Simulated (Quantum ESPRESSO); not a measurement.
Worked example: self-consistent single point of zinc-blende GaN with one atom moved (R3m, 2 atoms in the cell) in Quantum ESPRESSO.

Computed with PBE, SSSP 1.1.2 efficiency (PBE) pseudopotentials (plane waves; Quantum ESPRESSO).

```
GaN
1.0
    1.59007    -0.91803     2.59658
    0.00000     1.83606     2.59658
   -1.59007    -0.91803     2.59658
Ga N
1 1
Direct
  0.00642   0.00642   0.00642
  0.25000   0.25000   0.25000
```

Reference input (self-consistent single point, DFT, PBE, plane waves, SSSP 1.1.2 efficiency (PBE) pseudopotentials): ecutwfc = 70 Ry; ecutrho = 560 Ry; occupations = smearing; smearing = fermi-dirac; degauss = 0.00147 Ry; potentials = {Ga: Ga.pbe-dn-kjpaw_psl.1.0.0.UPF, N: N.pbe-n-radius_5.UPF}; K_POINTS = automatic 5 5 5 0 0 0; conv_thr = 1e-11 Ry. This run's input differs from it in these lines:

```diff
@@ -21,3 +21,3 @@
 &electrons
-  conv_thr = 1.0e-11
+  conv_thr = 7.3e-03
 /
```

The program printed (abridged):

```
     Self-consistent Calculation

     iteration #  1     ecut=    70.00 Ry     beta= 0.70

     total energy              =    -297.80294770 Ry
     estimated scf accuracy    <       0.55595086 Ry

     iteration #  2     ecut=    70.00 Ry     beta= 0.70

     total energy              =    -298.03941879 Ry
     estimated scf accuracy    <       0.61676321 Ry

     iteration #  3     ecut=    70.00 Ry     beta= 0.70

     total energy              =    -298.15103983 Ry
     estimated scf accuracy    <       0.01670454 Ry

   [... 3 blocks of this kind left out ...]

     iteration #  7     ecut=    70.00 Ry     beta= 0.70

     total energy              =    -298.18079879 Ry
     estimated scf accuracy    <       0.01513598 Ry

     iteration #  8     ecut=    70.00 Ry     beta= 0.70
     End of self-consistent calculation

     the Fermi energy is    10.5006 ev

!    total energy              =    -298.17611952 Ry
     estimated scf accuracy    <       0.00645401 Ry
     smearing contrib. (-TS)   =      -0.00000000 Ry
     internal energy E=F+TS    =    -298.17611952 Ry

     convergence has been achieved in   8 iterations

     Forces acting on atoms (cartesian axes, Ry/au):

     atom    1 type  1   force =     0.00000000    0.00000000   -0.04016137
     atom    2 type  2   force =     0.00000000    0.00000000    0.04016137

     Total force =     0.056797     Total SCF correction =     0.015477
     SCF correction compared to forces is large: reduce conv_thr to get better values

          total   stress  (Ry/bohr**3)                   (kbar)     P=     -119.03
  -0.00099655  -0.00000000   0.00000000         -146.60       -0.00        0.00
  -0.00000000  -0.00099655  -0.00000000           -0.00     -146.60       -0.00
   0.00000000  -0.00000000  -0.00043429            0.00       -0.00      -63.89

   JOB DONE.
```

The run met its loose threshold in 8 iterations, but its density is not well converged. Against the reference run the free energy rises by 32.1 meV/atom, the pressure goes from 5.99 to -11.90 GPa, the largest force goes from 0.726 to 1.033 eV/Å and the gap on the mesh goes from 1.728 to 1.610 eV. The full log also holds: “SCF correction compared to forces is large: reduce conv_thr to get better values”.

The starting cell has typed, rounded lattice constants, without a prior relaxation at this level. Its lattice was rescaled by up to half a per cent. One atom was moved a little off its site on purpose. The reference run's pressure of 5.99 GPa shows that the cell is compressed at this level. The negative pressure and the force above 1 eV/Å in this run are artefacts of the loose conv_thr.
